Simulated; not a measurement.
Start from Rb in the bcc (W type) structure (space group Im-3m, No. 229; a = 5.7485 Å).

The other end (x = 1) is Na in the bcc (W type) structure (space group Im-3m, No. 229): 37.66 Å³/atom, gap zero.

Level of theory: r2SCAN, PAW, 500 eV (spin-orbit coupling left out).

Before the change:

- Volume per atom: 94.98 Å³
- Band gap: zero

It is then changed as follows: Na replaces 50.0 % of the Rb, ordered in a cell of 4 atoms (starting symmetry Imma) and fully relaxed.

Starting cell:

```xyz
4
Lattice="0.0000 0.0000 -5.0998 -5.0998 5.0998 0.0000 7.6498 2.5499 2.5499" Properties=species:S:1:pos:R:3 pbc="T T T"
Na     0.0000     0.0000     0.0000
Rb     5.0998     5.0998     0.0000
Na     0.0000     5.0998     0.0000
Rb     2.5499     2.5499    -2.5499
```

Problem. What happens to the mixing energy?

Solution. The mixing energy comes out as +0.03 eV/atom (to 0.01 eV only: unlike meshes or grids).

Problem. Predict the new volume per atom.

Solution. The volume per atom drops by 32.04 Å³, from 94.98 Å³ to 62.94 Å³.

Problem. Estimate the effect on the band gap.

Solution. The band gap is still zero.

These are small ordered cells, not random alloys; other orderings at the same x differ. Stability against distortions was not tested.
